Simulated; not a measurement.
Band offset of SrTiO3/SrZrO3 (001) on SrZrO3 by the potential line-up, from a (001) superlattice of 5 unit cells of SrTiO3 and 5 of SrZrO3 (both in the cubic perovskite type), in-plane lattice that of SrZrO3, to which SrTiO3 is strongly stretched (4.17 Å in the plane, 3.82 Å along the normal), also in the bulk cell that gives its band edges; the cell holds Sr10O30Ti5Zr5 (SrZrO3 held in this type, which need not be the stable form; untilted and non-polar, as the cell's symmetry holds it, where a distortion can lie lower). Offsets are the edge of SrZrO3 less that of SrTiO3.

Methods: PBE (plane waves to 420 eV, PAW); HSE06 (plane waves to 420 eV, PAW). Geometries and values that name no level are of the first. No spin–orbit coupling; the runs are not spin-polarised; PBE gaps are too small against experiment. Its k-point mesh 6×6×1, Fermi–Dirac width 0.01 eV. HSE06 ran on meshes of its own (5×5×5); its edges and gaps are taken over the mesh and over extra points off it, mostly where PBE has its edges.

```csv
quantity (eV),SrTiO3,SrZrO3
valence edge over the bulk's mean potential (HSE06),4.011,4.367
conduction edge over the same (HSE06),7.037,9.185
```

In the superlattice the mean electrostatic potential energy in SrZrO3 lies -0.573 eV against that in SrTiO3 (PBE).

Q: Work out the offsets and the type of alignment.

A: Valence: 4.367 − (4.011) + (-0.573) = -0.217 eV. Conduction: 9.185 − (7.037) + (-0.573) = +1.575 eV. The junction is type I (straddling).
